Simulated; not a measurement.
## Quick settings and what they miss: Sr3SbN (P1, 5 atoms in the cell)

Self-consistent single point.

```xyz
5
Lattice="5.1950 0.0000 0.0000 0.0000 5.1950 0.0000 0.0000 0.0000 5.1950" Properties=species:S:1:pos:R:3 pbc="T T T"
Sr     0.0162     2.5890     2.5598
Sr     2.6178     0.0053     2.5944
Sr     2.6130     2.5713     0.0366
Sb    -0.0757    -0.0012     0.0275
N      2.6211     2.6280     2.5742
```

Computed with LDA (PW92), default PAW files made with PBE (plane waves).

Base settings: basis.ecutwfc = 420 eV; kpoints.mp_grid.grid = 4 4 4; hamiltonian.xc = lda; hamiltonian.pseudopotentials = {kind: paw} (the program's default PAW files); scf.occupations.method = gaussian; scf.occupations.width = 0.05 eV.

Tight run (finer mesh or higher cutoff; not a proven limit): basis.ecutwfc: 420 eV → 590 eV; kpoints.mp_grid.grid: 4 4 4 → 6 6 6; scf.convergence.dr2_threshold: default (1e-07 eV) → 1e-09 eV. It gave gap on the k-point mesh 0.27 eV; pressure -3.35 GPa; largest force (vector length) 0.284 eV/Å.

Quick runs, as changes from the base:
- A: the base itself
- B: basis.ecutwfc: 420 eV → 250 eV; kpoints.mp_grid.grid: 4 4 4 → 1 1 1
- C: basis.ecutwfc: 420 eV → 210 eV; kpoints.mp_grid.grid: 4 4 4 → 2 2 2; scf.occupations.width: 0.05 eV → 0.2 eV
- D: basis.ecutwfc: 420 eV → 295 eV; scf.occupations.width: 0.05 eV → 0.136 eV; kpoints.mp_grid.shift: default → 0.5 0.5 0.5; scf.convergence.dr2_threshold: default (1e-07 eV) → 0.001 eV
- E: scf.occupations.width: 0.05 eV → 0.2 eV; scf.convergence.dr2_threshold: default (1e-07 eV) → 0.001 eV

Energies are extrapolated to zero smearing width, which holds to low order in the width alone.

Dashes: gap of B, C, E, left out as unsure on this mesh or at this smearing.

Gaps are read on each run's own mesh, which may miss the band edges.

The count of work is k-points × plane waves × bands × iterations; it is no time. 

Pressures in the table are the program's without its Pulay estimate, at a fixed set of plane waves; the tight run's value above holds the estimate.

The starting cell comes from a database of computed structures (which also holds hypothetical and non-ambient phases and stackings), without a prior relaxation at this level. Its atoms were displaced at random from the sites of space group no. 221. Spin-orbit coupling is off. In the base run, with a pressure of about -3 GPa the cell is away from its equilibrium volume at this level.

```tsv
run	energy less tight (meV/atom)	pressure less tight (GPa)	largest miss in a force vector (eV/Å)	gap on the mesh less tight (eV)	count of work / tight
A	5.0	-0.08	0.020	0.000	0.15
B	2978.3	-4.45	3.782	–	0.0046
C	2104.9	-57.39	0.314	–	0.012
D	90.6	-3.61	0.012	1.075	0.066
E	5.2	-0.10	0.013	–	0.13
```

Among the runs at the tight run's level, the energy misses run from 5.0 to 2978.3 meV/atom.

Left out of this page: 3 runs of the series outside the window shown, repeating another row's setting, or not comparable.

Keys are those of the program.
